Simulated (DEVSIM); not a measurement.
Device: W/ZrO2/p-GaAs capacitor, at 300 K.

| layer (left to right) | material | thickness (nm) | Na (cm⁻³) |
|---|---|---|---|
| 1 | ZrO2 | 5.80 | - |
| 2 | GaAs | 1300 | 2.6e17 |

Metal gate on the left, work function 4.6 eV. Fixed charge at the semiconductor interface 0 cm⁻² (in units of +e); no interface traps.

The device is made up for the run: typed textbook-type constants, with dimensions and the other settings drawn at random. Values at 300 K.

```
parameter      ZrO2    GaAs
-------------  ----  ------
gap (eV)        5.7   1.424
affinity (eV)   2.6    4.07
permittivity     25    12.9
Nc (cm⁻³)         -  4.7e17
Nv (cm⁻³)         -    9e18
```

Simulated with DEVSIM: 1D Poisson equation in equilibrium, Boltzmann statistics, complete ionisation; no quantum confinement or tunnelling. Metal contacts follow the ideal Schottky-Mott rule: no Fermi-level pinning, no interface dipoles.

The substrate doping was swept, all else fixed.

| substrate doping (cm^-3) | flat-band voltage (V) | minimum of the low-frequency capacitance (μF/cm²) |
|---|---|---|
| 1.3e16 | -0.72 | 0.0346 |
| 2.6e16 | -0.74 | 0.0481 |
| 5.2e16 | -0.76 | 0.0656 |
| 1.3e17 | -0.78 | 0.101 |
| 2.6e17 | -0.80 | 0.139 |
| 5.2e17 | -0.82 | 0.192 |

From the first row to the last the flat-band voltage goes from -0.72 to -0.82. From the first row to the last the minimum of the low-frequency capacitance goes from 0.0346 to 0.192.
